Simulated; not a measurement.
**A computed series for HfO2: response to strain**

The parent structure is HfO₂ in the fluorite structure (space group Fm-3m, No. 225; a = 5.098 Å). Axes: x, y, z lie along the cube axes.

Strains are applied to the cell and any free atomic positions relax; under biaxial strain the out-of-plane vector relaxes too; under stress the whole cell relaxes.

Levels (PAW): PBE (420 eV, without spin-orbit coupling); r2SCAN (500 eV, scalar-relativistic without spin-orbit coupling); HSE06 (420 eV, no SOC); PBE+SOC (420 eV, noncollinear with spin-orbit coupling).

Band gaps by level, all at the geometries relaxed with PBE:

```csv
case,PBE,r2SCAN,HSE06,PBE+SOC
base,3.75 eV,4.24 eV,5.34 eV,3.75 eV
"biaxial strain +0.34 %, plane normal [001], relaxed out of plane",3.70 eV,4.19 eV,5.29 eV,3.70 eV
isotropic strain +4.12 %,3.44 eV,3.90 eV,4.97 eV,3.44 eV
uniaxial strain ε_zz = +3.12 %,3.46 eV,3.96 eV,5.09 eV,3.47 eV
"uniaxial stress, 2 GPa tension along x",3.72 eV,4.22 eV,5.32 eV,3.73 eV
tensor shear ε_yz = −1.15 %,3.75 eV,4.24 eV,5.34 eV,3.75 eV
```

Single points use the geometry relaxed with PBE. HSE06 gaps are upper bounds (no full band path). Differences between runs with and without spin-orbit coupling are approximate. Spin-orbit coupling changes these PBE gaps by at most 0.01 eV. Stability under load was not tested beyond the relaxation, and the three-atom cell rules out the alternating oxygen shifts that turn the cubic phase tetragonal. This is not the structure that HfO2 has at room temperature and ambient pressure.
